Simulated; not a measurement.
The starting structures come from a database of crystals and need not be the phases stable at ambient conditions.

 Where the default PAW files enter, the runs use the earlier of the program's two default sets.

Here is the system:

```
CELL_PARAMETERS angstrom
      6.52097     0.00000     0.00000
     -3.26048     5.64732     0.00000
      3.26048     1.88244     5.32435
ATOMIC_POSITIONS crystal
  Cd 0.50000 0.75000 0.75000
  Cd 0.00000 0.00000 0.00000
  In 0.25000 0.37500 0.37500
  In 0.75000 0.37500 0.37500
  In 0.25000 0.87500 0.37500
  In 0.75000 0.37500 0.87500
  O  0.27650 0.13825 0.58525
  O  0.77650 0.61175 0.61175
  O  0.27650 0.13825 0.13825
  O  0.77650 0.16475 0.61175
  O  0.72350 0.13825 0.13825
  O  0.22350 0.61175 0.16475
  O  0.72350 0.58525 0.13825
  O  0.22350 0.61175 0.61175
```

Space group of this cell: Fd-3m, spinel. The cell is taken as given; by r2SCAN its mean pressure is -0.9 GPa.

Computed with r2SCAN (plane waves, PAW).

The current runs along the normal of the first two printed vectors; no spin-orbit coupling. Scaled by the factor s: both lengths across the current (ions clamped). The meshes follow the cell: 8×8×8 and 6×6 across at s = 0.98, 8×8×8 and 6×6 across at s = 1.00, 6×6×6 and 6×6 across at s = 1.02.

| s | mean pressure (GPa) | slowest mid-gap decay constant κ (1/Å) |
|---|---|---|
| 0.98 | 5.8 | 0.171 |
| 1.00 | -0.9 | 0.156 |
| 1.02 | -6.3 | ? |

**Question.** Take the slope of the slowest mid-gap decay constant κ against ln s from the two given rows, extrapolate to s = 1.02, and say what the run there gives.

**Answer.** Slope = (0.171 − 0.156) / ln 0.98 = -0.742 1/Å. The line gives 0.156 + (-0.742) × ln 1.02 = 0.141 1/Å. The run gives 0.139 1/Å, 0.002 1/Å under the line, 16 % of the predicted step.
